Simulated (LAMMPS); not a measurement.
One boundary with several potentials: a symmetric tilt boundary about [1-10] in Fe (bcc), boundary plane (114) of one grain on (-1-14) of the other, Σ9.

The levels:
- EAM-type FeCr.cdeam: classical force field (static), pair style eam/cd, file FeCr.cdeam (LAMMPS); Stukowski, Sadigh, Erhart and Caro, Model Simul Mater Sci Eng, 7, 075005 (2009)
- EAM-type Fe_mm.eam.fs: classical force field (static), pair style eam/fs, file Fe_mm.eam.fs (LAMMPS); Mendelev, Han, Srolovitz, Ackland, Sun and Asta, Phil Mag A, 83, 3977-3994 (2003)
- EAM-type VFe_mm.eam.fs: classical force field (static), pair style eam/fs, file VFe_mm.eam.fs (LAMMPS)
- MEAM AlSiMgCuFe.meam: classical force field (static), pair style meam, file AlSiMgCuFe.meam (LAMMPS); Jelinek, Groh, Horstemeyer, Houze, Kim, Wagner, Moitra and Baskes, Phys Rev B, 85, 245102 (2012)
- MEAM MoCoNiVFeAlCr_2nn.meam: classical force field (static), pair style meam, file MoCoNiVFeAlCr_2nn.meam (LAMMPS); Wang, J., Kwon, H., Kim, H.S. et al. A neural network model for high entropy alloy design. npj Comput Mater 9, 60 (2023).

```tsv
potential	energy	excess volume	lattice constant
EAM-type FeCr.cdeam	1.15 J/m²	0.33 Å	2.855 Å
EAM-type Fe_mm.eam.fs	1.15 J/m²	0.33 Å	2.855 Å
EAM-type VFe_mm.eam.fs	1.17 J/m²	0.32 Å	2.855 Å
MEAM AlSiMgCuFe.meam	1.18 J/m²	0.31 Å	2.851 Å
MEAM MoCoNiVFeAlCr_2nn.meam	1.16 J/m²	0.32 Å	2.864 Å
```
